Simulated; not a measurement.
We look at the formation energy of Fe2O3 (corundum, R-3c) from the elements. Reaction: 2 Fe (bcc) + 3/2 O2 (gas) → Fe2O3 (corundum). A negative value means that the right-hand side lies lower. The value is per atom of the solid.

Fe2O3 (corundum, R-3c), 10 atoms in the cell; spin state with PBE: moments up on 2 and down on 2 atoms, net moment 0.0 μB a cell, k-point mesh 8×8×8 on the run's own vectors.
```xyz
10
Lattice="-2.5036 4.3363 0.0000 -5.0072 0.0000 0.0000 -2.5036 1.4454 4.6229" Properties=species:S:1:pos:R:3 pbc="T T T"
Fe    -7.5107     4.3363     1.9965
Fe    -2.5036     1.4454     2.6264
Fe    -5.0072     2.8909     0.3149
Fe    -5.0072     2.8909     4.3080
O     -3.2791     2.9931     3.4672
O     -6.7352     2.7887     1.1557
O     -5.7827     1.3433     3.4672
O     -4.2316     4.4385     1.1557
O     -5.9597     4.3363     3.4672
O     -4.0546     1.4454     1.1557
```
Directions of the spins with PBE, in the order of the atoms (0 for none): + + - - 0 0 0 0 0 0.

Fe (bcc, Im-3m), 1 atom in the cell; spin state with PBE: net moment 2.2 μB a cell, k-point mesh 30×30×30 on the run's own vectors. Conventional cell: a = b = c = 2.832 Å, α = β = γ = 90.00°.

An isolated O2 molecule (triplet) in a box of 11 × 11 × 13 Å.

Plane-wave PAW calculations with the program, its default PAW set, cutoff 420 eV, 500 eV for r2SCAN. The structures are at rest with PBE; other levels are single points on them, but for the rows marked own geometry. Neutral cells; Fermi-Dirac smearing of at most 0.10 eV in the solids, energies taken to zero width. For the r2SCAN row marked own geometry, the solids' lattices and the molecule were relaxed with r2SCAN; PBE+D3(BJ) keeps the geometry relaxed with PBE alone. A dispersion term (D3(BJ), or D4 for r2SCAN) was computed beside these levels and is taken off wherever the name lacks it. No zero-point or thermal terms. The structures are the rest points that the relaxations reached, not proven lowest. The d electrons get no Hubbard U. No search over spin orders was made beyond those shown. The state moves with the level: Fe (bcc) has a net moment of 2.6 μB with r2SCAN and 2.2 μB with PBE. The state moves with the level: Fe (bcc) has a net moment of 2.6 μB with r2SCAN (own geometry) and 2.2 μB with PBE.

What is the computed value (r2SCAN without dispersion, own geometry)?

-1.69 eV/atom, for 2 Fe (bcc) + 3/2 O2 (gas) → Fe2O3 (corundum).

How does the value move from PBE with D3(BJ), at the PBE geometry, to r2SCAN without dispersion, at its own geometry? The functional, the dispersion term and the geometry all change between the two rows.


```csv
Level,value (eV/atom),less r2SCAN
PBE+D3(BJ),-1.30,0.39
r2SCAN (own geometry),-1.69,0.00
```

The levels span 0.39 eV/atom, from r2SCAN (-1.69) to PBE+D3(BJ) (-1.30).
